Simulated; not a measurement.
An input (PBEsol (plane waves to 420 eV, PAW, no SOC)):

Input:
```yaml
crystal:
  lattice:
    - [1.8870953285, 1.0895149959, 6.2727954651]
    - [-1.8870953285, 1.0895149959, 6.2727954651]
    - [0, -2.1790299918, 6.2727954651]
  atoms:
    - { symbol: Y, position: [0.7412602815, 0.7412602815, 0.7412602815] }
    - { symbol: Y, position: [0.2587397185, 0.2587397185, 0.2587397185] }
    - { symbol: O, position: [0.6215257753, 0.6215257753, 0.6215257753] }
    - { symbol: O, position: [0.3784742247, 0.3784742247, 0.3784742247] }
    - { symbol: F, position: [0.1301510535, 0.1301510535, 0.1301510535] }
    - { symbol: F, position: [0.8698489465, 0.8698489465, 0.8698489465] }
basis: { ecutwfc: 420, ecutrho_ratio: 4, xc_grid: 2, fft_grid_basis: typed }
kpoints: { mp_grid: { grid: [10, 10, 10] } }
hamiltonian:
  xc: pbesol
  dispersion: none
  pseudopotentials: { kind: paw }
scf: { occupations: { method: fermi_dirac, width: 0.05 }, convergence: { dr2_threshold: 0.0000000006 } }
output: { forces: true, stress: true }
```

Q: Which symmetry and how many k-points will the program report, and about how many plane waves at Γ?

A: Space group R-3m (ITA 166) with 12 operations, k-points 116 of 1000, and 1497 plane waves at Γ.

No phonon test of stability was made. The cell is YOF (space group R-3m, No. 166).
